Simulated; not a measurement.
Take Li in the bcc (W type) structure (space group Im-3m, No. 229; a = 3.435 Å) as the base.

(Cell as relaxed with PBE.)

Levels (PAW): PBE (420 eV, no SOC); r2SCAN (500 eV, no spin-orbit coupling).

Each level relaxes its own structure.

```json
[
 {"base": "volume per atom", "PBE": "20.27 Å³", "r2SCAN": "21.03 Å³"},
 {"base": "lattice parameter a", "PBE": "343.5 pm", "r2SCAN": "347.7 pm"},
 {"base": "band gap", "PBE": "zero", "r2SCAN": "zero"}
]
```

It is then changed as follows: a fraction x = 0.5 of the Li sites is given to K, ordered in a cell of 4 atoms (starting symmetry Fd-3m) and fully relaxed.

```csv
quantity,PBE,r2SCAN
volume per atom,43.73 Å³,…
mixing energy (to 0.01 eV only: unlike meshes or grids),+0.16 eV/atom,…
band gap,zero,…
```

Q: Given the PBE results, estimate those of r2SCAN.

A: 
- volume per atom, r2SCAN: 44.64 Å³
- mixing energy (to 0.01 eV only: unlike meshes or grids), r2SCAN: +0.15 eV/atom
- band gap, r2SCAN: zero

PBE's volume per atom lies 0.91 Å³ below r2SCAN's (2.0 %); PBE's mixing energy lies 0.018 eV/atom above r2SCAN's; the two agree on the band gap. Neither level is exact; r2SCAN is the comparison here, not a measurement.

These are small ordered cells, not random alloys; other orderings at the same x differ. Whether these cells are dynamically stable was not tested.
